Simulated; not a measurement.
# ZrSiO4, pressure series

The parent structure is ZrSiO4 (space group I4_1/amd, No. 141).

```
CELL_PARAMETERS angstrom
     -3.31158     3.31158     2.99453
      3.31158    -3.31158     2.99453
      3.31158     3.31158    -2.99453
ATOMIC_POSITIONS crystal
  O  0.13685 0.32089 0.81595
  O  0.61315 0.92911 0.68405
  O  0.24506 0.92911 0.31595
  O  0.50494 0.32089 0.18405
  O  0.67911 0.86315 0.18405
  O  0.07089 0.75494 0.68405
  O  0.07089 0.38685 0.31595
  O  0.67911 0.49506 0.81595
  Si 0.50000 0.50000 0.00000
  Si 0.25000 0.75000 0.50000
  Zr 0.75000 0.25000 0.50000
  Zr 0.00000 0.00000 0.00000
```

Cell and atoms are relaxed at each pressure.

Method: r2SCAN/PAW, without spin-orbit coupling, earlier PAW set.

| pressure (GPa) | volume per atom (Å³/atom) |
|---|---|
| -1 | 10.995 |
| 0 | 10.947 |
| 3 | 10.805 |
| 7 | 10.632 |
| 15 | 10.326 |
| 50 | ? |
| 100 | 8.497 |

### Question
Fit the third-order Birch–Murnaghan form P(V) = (3B₀/2)[(V₀/V)^(7/3) − (V₀/V)^(5/3)]·[1 + (3/4)(B₀′ − 4)((V₀/V)^(2/3) − 1)] (squares taken in P) to the rows shown and predict the withheld row.

### Answer
Least squares on the printed values gives V₀ = 10.946 Å³/atom, B₀ = 226 GPa, B₀′ = 4.4; this predicts 9.358 Å³/atom, and the run gives 9.366 Å³/atom, 0.008 higher.

Load acts through the strain it causes; cell and atoms are relaxed under it. Whether these cells are dynamically stable was not tested. No other phases were tried under pressure.
